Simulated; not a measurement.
Structure of liquid or glassy (it is in mid-quench) Si₂₄O₄₈C (periodic cell): The frame is taken from the quench, at a set temperature of 2537 K (mean kinetic temperature of the ramp that ends there 2600 K), run with the CHGNet potential and a short-range wall. O atoms were pushed apart under 1.9 Å during the dynamics, to hinder bonds among them. The volume is set by the preparation, not predicted. It is a model cell: composition and starting density were chosen by hand, and all elements were melted together. The stretch lasted under a few ps.

```
CELL_PARAMETERS angstrom
     10.31487     0.00000     0.00000
      0.00000    10.31487     0.00000
      0.00000     0.00000    10.31487
ATOMIC_POSITIONS crystal
  Si 0.73568 0.35866 0.76192
  Si 0.29865 0.04373 0.54118
  Si 0.14124 0.85879 0.30048
  Si 0.10770 0.70032 0.71468
  Si 0.17809 0.93979 0.80258
  Si 0.27785 0.76083 0.51899
  Si 0.66247 0.91313 0.87561
  Si 0.47786 0.60558 0.47482
  Si 0.17010 0.29678 0.46128
  Si 0.75591 0.16528 0.96896
  Si 0.51529 0.86001 0.58271
  Si 0.12447 0.62799 0.13155
  Si 0.51998 0.45784 0.20174
  Si 0.51500 0.68824 0.96680
  Si 0.86161 0.24088 0.49161
  Si 0.17323 0.39556 0.76537
  Si 0.01587 0.25890 0.02727
  Si 0.89069 0.87038 0.71256
  Si 0.77843 0.30744 0.21536
  Si 0.23218 0.37158 0.17910
  Si 0.44663 0.49515 0.74405
  Si 0.89564 0.94352 0.42840
  Si 0.89875 0.58029 0.92733
  Si 0.23828 0.84410 0.05428
  O  0.55464 0.50324 0.38605
  O  0.39702 0.35919 0.18246
  O  0.38267 0.80964 0.62544
  O  0.32920 0.67610 0.40986
  O  0.58403 0.42110 0.75093
  O  0.90633 0.10631 0.97934
  O  0.01260 0.97315 0.74315
  O  0.78482 0.31633 0.37741
  O  0.88913 0.84021 0.55185
  O  0.81856 0.89940 0.82965
  O  0.84799 0.08399 0.46531
  O  0.70098 0.28397 0.89680
  O  0.27071 0.17016 0.44180
  O  0.77926 0.90087 0.25830
  O  0.81582 0.30349 0.63256
  O  0.92392 0.32643 0.13344
  O  0.19896 0.39823 0.32583
  O  0.44359 0.53498 0.59590
  O  0.24448 0.90088 0.19311
  O  0.99193 0.56754 0.05859
  O  0.08593 0.52995 0.77984
  O  0.52238 0.59428 0.11742
  O  0.26775 0.02680 0.68862
  O  0.64160 0.77566 0.95177
  O  0.84183 0.45547 0.81992
  O  0.31582 0.42642 0.81549
  O  0.12616 0.73955 0.01000
  O  0.39547 0.79922 0.00631
  O  0.59364 0.88303 0.70742
  O  0.14786 0.70342 0.56393
  O  0.21121 0.37218 0.59440
  O  0.01018 0.92594 0.31983
  O  0.66494 0.42069 0.15926
  O  0.66066 0.05502 0.91260
  O  0.22300 0.97284 0.94352
  O  0.22096 0.77811 0.79384
  O  0.97969 0.71720 0.80353
  O  0.23876 0.52390 0.09808
  O  0.05086 0.31960 0.90119
  O  0.55226 0.83597 0.23896
  O  0.44552 0.99906 0.51889
  O  0.02817 0.23900 0.46100
  O  0.45474 0.60781 0.84654
  O  0.69788 0.20056 0.13571
  O  0.13960 0.24123 0.12502
  O  0.21053 0.89903 0.45204
  O  0.07680 0.66729 0.26522
  O  0.57041 0.74968 0.47332
  C  0.67602 0.83402 0.25594
```

The numbers are results of PBE, scalar-relativistic without spin-orbit coupling (plane waves to 420 eV, PAW), not measurements. Sampling: the zone centre alone; Fermi-Dirac width 0.1 eV; no spin polarisation.

What static pressure (without the ions' kinetic part) does the frame have on this sampling and cutoff?

1.12 GPa

Give the DFT forces beside those of the CHGNet potential, and the mean absolute difference of the components.


```json
[
 {"atom": "Si1", "Fx": "-0.70", "Fy": "2.41", "Fz": "0.84", "Fx CHGNet": "-1.48", "Fy CHGNet": "1.83", "Fz CHGNet": "0.96"},
 {"atom": "Si2", "Fx": "0.52", "Fy": "0.83", "Fz": "-3.36", "Fx CHGNet": "0.50", "Fy CHGNet": "0.62", "Fz CHGNet": "-3.17"},
 {"atom": "Si3", "Fx": "1.38", "Fy": "-3.67", "Fz": "1.46", "Fx CHGNet": "1.70", "Fy CHGNet": "-3.08", "Fz CHGNet": "1.59"},
 {"atom": "Si4", "Fx": "-0.16", "Fy": "-4.67", "Fz": "3.46", "Fx CHGNet": "0.76", "Fy CHGNet": "-4.73", "Fz CHGNet": "3.57"},
 {"atom": "Si5", "Fx": "-1.51", "Fy": "-0.10", "Fz": "-3.42", "Fx CHGNet": "-1.49", "Fy CHGNet": "-0.08", "Fz CHGNet": "-3.30"},
 {"atom": "Si6", "Fx": "0.33", "Fy": "3.19", "Fz": "0.51", "Fx CHGNet": "0.98", "Fy CHGNet": "3.25", "Fz CHGNet": "0.88"},
 {"atom": "Si7", "Fx": "0.96", "Fy": "-4.84", "Fz": "-4.65", "Fx CHGNet": "0.74", "Fy CHGNet": "-4.49", "Fz CHGNet": "-4.70"},
 {"atom": "Si8", "Fx": "2.08", "Fy": "3.85", "Fz": "-7.43", "Fx CHGNet": "1.97", "Fy CHGNet": "3.58", "Fz CHGNet": "-7.18"},
 {"atom": "Si9", "Fx": "1.92", "Fy": "1.68", "Fz": "-1.21", "Fx CHGNet": "2.06", "Fy CHGNet": "1.63", "Fz CHGNet": "-1.67"},
 {"atom": "Si10", "Fx": "1.34", "Fy": "-1.66", "Fz": "5.75", "Fx CHGNet": "1.48", "Fy CHGNet": "-1.46", "Fz CHGNet": "5.49"},
 {"atom": "Si11", "Fx": "2.07", "Fy": "1.88", "Fz": "-3.74", "Fx CHGNet": "1.67", "Fy CHGNet": "1.84", "Fz CHGNet": "-3.57"},
 {"atom": "Si12", "Fx": "-2.27", "Fy": "-2.79", "Fz": "-6.09", "Fx CHGNet": "-1.23", "Fy CHGNet": "-2.19", "Fz CHGNet": "-6.41"},
 {"atom": "Si13", "Fx": "1.26", "Fy": "2.42", "Fz": "0.91", "Fx CHGNet": "0.98", "Fy CHGNet": "2.31", "Fz CHGNet": "1.03"},
 {"atom": "Si14", "Fx": "-4.56", "Fy": "-1.15", "Fz": "5.16", "Fx CHGNet": "-5.23", "Fy CHGNet": "-1.31", "Fz CHGNet": "5.37"},
 {"atom": "Si15", "Fx": "2.10", "Fy": "0.49", "Fz": "0.14", "Fx CHGNet": "2.10", "Fy CHGNet": "0.56", "Fz CHGNet": "0.11"},
 {"atom": "Si16", "Fx": "-2.73", "Fy": "0.24", "Fz": "-0.71", "Fx CHGNet": "-2.43", "Fy CHGNet": "0.74", "Fz CHGNet": "-0.64"},
 {"atom": "Si17", "Fx": "-2.10", "Fy": "-3.88", "Fz": "3.03", "Fx CHGNet": "-2.08", "Fy CHGNet": "-3.80", "Fz CHGNet": "3.03"},
 {"atom": "Si18", "Fx": "7.60", "Fy": "-2.50", "Fz": "-3.73", "Fx CHGNet": "7.12", "Fy CHGNet": "-1.56", "Fz CHGNet": "-3.35"},
 {"atom": "Si19", "Fx": "-0.94", "Fy": "2.22", "Fz": "-2.49", "Fx CHGNet": "-0.83", "Fy CHGNet": "2.47", "Fz CHGNet": "-2.66"},
 {"atom": "Si20", "Fx": "1.76", "Fy": "0.51", "Fz": "-2.17", "Fx CHGNet": "1.69", "Fy CHGNet": "0.22", "Fz CHGNet": "-2.19"},
 {"atom": "Si21", "Fx": "0.33", "Fy": "-2.38", "Fz": "2.15", "Fx CHGNet": "0.09", "Fy CHGNet": "-2.22", "Fz CHGNet": "2.03"},
 {"atom": "Si22", "Fx": "-1.42", "Fy": "-1.32", "Fz": "-1.54", "Fx CHGNet": "-1.04", "Fy CHGNet": "-1.38", "Fz CHGNet": "-1.26"},
 {"atom": "Si23", "Fx": "-1.04", "Fy": "-0.23", "Fz": "-0.20", "Fx CHGNet": "1.18", "Fy CHGNet": "-1.32", "Fz CHGNet": "-1.72"},
 {"atom": "Si24", "Fx": "3.99", "Fy": "-0.21", "Fz": "-7.75", "Fx CHGNet": "3.86", "Fy CHGNet": "-0.69", "Fz CHGNet": "-7.80"},
 {"atom": "O25", "Fx": "-1.51", "Fy": "-0.53", "Fz": "-3.35", "Fx CHGNet": "-1.42", "Fy CHGNet": "-0.48", "Fz CHGNet": "-3.38"},
 {"atom": "O26", "Fx": "-0.05", "Fy": "-0.38", "Fz": "0.00", "Fx CHGNet": "0.08", "Fy CHGNet": "-0.27", "Fz CHGNet": "-0.09"},
 {"atom": "O27", "Fx": "-4.72", "Fy": "-3.50", "Fz": "0.89", "Fx CHGNet": "-4.57", "Fy CHGNet": "-3.55", "Fz CHGNet": "0.65"},
 {"atom": "O28", "Fx": "3.71", "Fy": "-3.15", "Fz": "-1.81", "Fx CHGNet": "3.42", "Fy CHGNet": "-2.85", "Fz CHGNet": "-1.75"},
 {"atom": "O29", "Fx": "1.47", "Fy": "-1.19", "Fz": "-0.95", "Fx CHGNet": "1.76", "Fy CHGNet": "-1.27", "Fz CHGNet": "-1.05"},
 {"atom": "O30", "Fx": "0.26", "Fy": "3.27", "Fz": "0.55", "Fx CHGNet": "0.07", "Fy CHGNet": "3.45", "Fz CHGNet": "0.76"},
 {"atom": "O31", "Fx": "3.73", "Fy": "-0.68", "Fz": "-0.18", "Fx CHGNet": "3.93", "Fy CHGNet": "-1.08", "Fz CHGNet": "-0.32"},
 {"atom": "O32", "Fx": "0.32", "Fy": "-0.26", "Fz": "-1.37", "Fx CHGNet": "0.42", "Fy CHGNet": "-0.41", "Fz CHGNet": "-1.43"},
 {"atom": "O33", "Fx": "-0.52", "Fy": "0.52", "Fz": "0.32", "Fx CHGNet": "-0.54", "Fy CHGNet": "0.70", "Fz CHGNet": "-0.21"},
 {"atom": "O34", "Fx": "-6.91", "Fy": "1.18", "Fz": "5.82", "Fx CHGNet": "-7.04", "Fy CHGNet": "0.48", "Fz CHGNet": "5.31"},
 {"atom": "O35", "Fx": "-0.88", "Fy": "0.53", "Fz": "0.88", "Fx CHGNet": "-0.82", "Fy CHGNet": "0.10", "Fz CHGNet": "0.58"},
 {"atom": "O36", "Fx": "-0.14", "Fy": "0.65", "Fz": "-1.81", "Fx CHGNet": "0.17", "Fy CHGNet": "0.71", "Fz CHGNet": "-1.90"},
 {"atom": "O37", "Fx": "-0.34", "Fy": "-1.04", "Fz": "1.54", "Fx CHGNet": "-0.38", "Fy CHGNet": "-1.25", "Fz CHGNet": "1.63"},
 {"atom": "O38", "Fx": "-1.29", "Fy": "-1.01", "Fz": "1.20", "Fx CHGNet": "-1.53", "Fy CHGNet": "-1.10", "Fz CHGNet": "1.23"},
 {"atom": "O39", "Fx": "-0.58", "Fy": "-1.36", "Fz": "-0.94", "Fx CHGNet": "-0.67", "Fy CHGNet": "-1.27", "Fz CHGNet": "-0.81"},
 {"atom": "O40", "Fx": "-3.38", "Fy": "0.49", "Fz": "2.19", "Fx CHGNet": "-3.59", "Fy CHGNet": "0.42", "Fz CHGNet": "2.33"},
 {"atom": "O41", "Fx": "-1.37", "Fy": "-1.47", "Fz": "3.86", "Fx CHGNet": "-1.60", "Fy CHGNet": "-1.40", "Fz CHGNet": "4.10"},
 {"atom": "O42", "Fx": "-2.41", "Fy": "-1.44", "Fz": "4.03", "Fx CHGNet": "-2.38", "Fy CHGNet": "-1.20", "Fz CHGNet": "3.97"},
 {"atom": "O43", "Fx": "0.02", "Fy": "1.48", "Fz": "2.36", "Fx CHGNet": "-0.29", "Fy CHGNet": "1.11", "Fz CHGNet": "2.69"},
 {"atom": "O44", "Fx": "-0.68", "Fy": "-1.35", "Fz": "-0.51", "Fx CHGNet": "-1.91", "Fy CHGNet": "-1.09", "Fz CHGNet": "-1.39"},
 {"atom": "O45", "Fx": "2.02", "Fy": "0.91", "Fz": "-2.01", "Fx CHGNet": "1.61", "Fy CHGNet": "0.95", "Fz CHGNet": "-1.77"},
 {"atom": "O46", "Fx": "-1.08", "Fy": "1.39", "Fz": "-2.73", "Fx CHGNet": "-1.12", "Fy CHGNet": "1.68", "Fz CHGNet": "-2.75"},
 {"atom": "O47", "Fx": "-2.09", "Fy": "-0.20", "Fz": "2.79", "Fx CHGNet": "-2.25", "Fy CHGNet": "-0.28", "Fz CHGNet": "2.63"},
 {"atom": "O48", "Fx": "0.56", "Fy": "1.41", "Fz": "-0.44", "Fx CHGNet": "0.90", "Fy CHGNet": "1.25", "Fz CHGNet": "-0.61"},
 {"atom": "O49", "Fx": "0.78", "Fy": "1.75", "Fz": "0.33", "Fx CHGNet": "0.91", "Fy CHGNet": "3.33", "Fz CHGNet": "1.32"},
 {"atom": "O50", "Fx": "2.29", "Fy": "-0.50", "Fz": "-0.70", "Fx CHGNet": "1.97", "Fy CHGNet": "-0.93", "Fz CHGNet": "-0.87"},
 {"atom": "O51", "Fx": "2.27", "Fy": "1.68", "Fz": "3.04", "Fx CHGNet": "2.18", "Fy CHGNet": "1.65", "Fz CHGNet": "3.22"},
 {"atom": "O52", "Fx": "-0.87", "Fy": "-0.49", "Fz": "0.45", "Fx CHGNet": "-0.67", "Fy CHGNet": "-0.53", "Fz CHGNet": "0.58"},
 {"atom": "O53", "Fx": "2.89", "Fy": "1.27", "Fz": "4.55", "Fx CHGNet": "2.98", "Fy CHGNet": "1.05", "Fz CHGNet": "4.48"},
 {"atom": "O54", "Fx": "-3.49", "Fy": "-2.08", "Fz": "1.76", "Fx CHGNet": "-3.92", "Fy CHGNet": "-1.93", "Fz CHGNet": "1.73"},
 {"atom": "O55", "Fx": "-0.96", "Fy": "-0.13", "Fz": "1.20", "Fx CHGNet": "-1.26", "Fy CHGNet": "-0.32", "Fz CHGNet": "1.85"},
 {"atom": "O56", "Fx": "-2.60", "Fy": "2.00", "Fz": "0.51", "Fx CHGNet": "-2.70", "Fy CHGNet": "1.82", "Fz CHGNet": "0.91"},
 {"atom": "O57", "Fx": "2.30", "Fy": "-1.10", "Fz": "2.04", "Fx CHGNet": "2.57", "Fy CHGNet": "-0.73", "Fz CHGNet": "2.25"},
 {"atom": "O58", "Fx": "-2.01", "Fy": "1.33", "Fz": "1.15", "Fx CHGNet": "-2.01", "Fy CHGNet": "1.44", "Fz CHGNet": "1.25"},
 {"atom": "O59", "Fx": "-0.28", "Fy": "0.04", "Fz": "2.58", "Fx CHGNet": "-0.26", "Fy CHGNet": "0.13", "Fz CHGNet": "2.85"},
 {"atom": "O60", "Fx": "-0.99", "Fy": "2.00", "Fz": "-1.15", "Fx CHGNet": "-1.23", "Fy CHGNet": "1.75", "Fz CHGNet": "-1.53"},
 {"atom": "O61", "Fx": "-3.00", "Fy": "2.98", "Fz": "-2.61", "Fx CHGNet": "-3.70", "Fy CHGNet": "2.61", "Fz CHGNet": "-1.93"},
 {"atom": "O62", "Fx": "-0.67", "Fy": "-2.16", "Fz": "1.54", "Fx CHGNet": "-1.03", "Fy CHGNet": "-2.09", "Fz CHGNet": "1.66"},
 {"atom": "O63", "Fx": "2.87", "Fy": "2.09", "Fz": "-5.72", "Fx CHGNet": "3.35", "Fy CHGNet": "1.94", "Fz CHGNet": "-6.14"},
 {"atom": "O64", "Fx": "6.51", "Fy": "0.41", "Fz": "0.83", "Fx CHGNet": "7.64", "Fy CHGNet": "0.23", "Fz CHGNet": "0.76"},
 {"atom": "O65", "Fx": "2.26", "Fy": "-0.15", "Fz": "-0.59", "Fx CHGNet": "2.23", "Fy CHGNet": "-0.02", "Fz CHGNet": "-0.90"},
 {"atom": "O66", "Fx": "-3.32", "Fy": "0.37", "Fz": "0.69", "Fx CHGNet": "-3.24", "Fy CHGNet": "0.38", "Fz CHGNet": "0.65"},
 {"atom": "O67", "Fx": "1.33", "Fy": "2.36", "Fz": "1.05", "Fx CHGNet": "1.54", "Fy CHGNet": "2.70", "Fz CHGNet": "1.05"},
 {"atom": "O68", "Fx": "1.52", "Fy": "-3.29", "Fz": "-2.18", "Fx CHGNet": "1.60", "Fy CHGNet": "-4.09", "Fz CHGNet": "-2.17"},
 {"atom": "O69", "Fx": "3.04", "Fy": "1.33", "Fz": "0.59", "Fx CHGNet": "3.12", "Fy CHGNet": "1.46", "Fz CHGNet": "0.52"},
 {"atom": "O70", "Fx": "1.10", "Fy": "0.75", "Fz": "-0.12", "Fx CHGNet": "0.80", "Fy CHGNet": "0.60", "Fz CHGNet": "-0.58"},
 {"atom": "O71", "Fx": "0.62", "Fy": "4.29", "Fz": "4.48", "Fx CHGNet": "0.70", "Fy CHGNet": "4.33", "Fz CHGNet": "4.78"},
 {"atom": "O72", "Fx": "-1.00", "Fy": "-0.45", "Fz": "2.39", "Fx CHGNet": "-1.11", "Fy CHGNet": "-0.42", "Fz CHGNet": "2.40"},
 {"atom": "C73", "Fx": "-4.99", "Fy": "1.10", "Fz": "-1.39", "Fx CHGNet": "-5.76", "Fy CHGNet": "1.54", "Fz CHGNet": "-0.97"}
]
```
(forces in eV/Å)
Mean absolute difference 0.260 eV/Å against an r.m.s. DFT component of 2.44 eV/Å.
